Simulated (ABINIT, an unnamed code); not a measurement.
An unnamed-code input for a self-consistent single point of CdI2 (P-3m1, 3 atoms in the cell) (DFT, PBEsol, plane waves, PAW files made with PBE):

Unnamed-code input:
```yaml
# CdI2
crystal:
  lattice:
    - [4.20519000, 0.00000000, 0.00000000]
    - [-2.10259500, 3.64180200, 0.00000000]
    - [0.00000000, 0.00000000, 7.15750800]
  atoms:
    - { symbol: Cd, position: [0.00000000, 0.00000000, 0.00000000] }
    - { symbol: I, position: [0.33333300, 0.66666700, 0.23579000] }
    - { symbol: I, position: [0.66666700, 0.33333300, 0.76421000] }
kpoints:
  mp_grid:
    grid: [5, 5, 3]
hamiltonian:
  xc: pbesol
  pseudopotentials:
    paw: { folder: ./paw }
    kind: paw
scf:
  occupations:
    method: fermi_dirac
    width: 0.0007 Ry
output:
  forces: true
  eigenvalues: true
  stress: true
```

### Question
Write the same calculation as an input for ABINIT.

### Answer
This is the input that was run; spellings and numerical settings could be chosen otherwise.

```
# CdI2, JTH v2.0 PBE PAW
pp_dirpath "./"
pseudos "Cd.GGA_PBE-JTH.xml, I.GGA_PBE-JTH.xml"
acell 3*1.0
rprim
         7.9466580918   -0.0000001601    0.0000000000
        -3.9733289073    6.8820078628    0.0000000000
         0.0000000000    0.0000000000   13.5257298548
natom 3
ntypat 2
znucl 48 53
typat 1 2 2
xred
         0.0000000000    0.0000000000    0.0000000000
         0.3333333333    0.6666666667    0.2357900000
         0.6666666667    0.3333333333    0.7642100000
ecut 40 Ry
pawecutdg 80 Ry
pawxcdev 0
ixc -116133
occopt 3
tsmear 0.00036749
nband 18
kptopt 1
ngkpt 5 5 3
nshiftk 1
shiftk 0 0 0
nstep 60
tolvrs 1.0e-12
prtwf 0
prtden 0
```

Basis settings and potentials, where a program has them, do not carry over. This input uses DFT, PBEsol, plane waves, PAW (JTH v2.0 PBE PAW, files made for PBE). The width in Ry is rounded to four decimals.

The starting cell comes from a database of computed structures (which also holds hypothetical and non-ambient phases and stackings), without a prior relaxation at this level. For this run, on top of that: lattice scaled by 0.98.
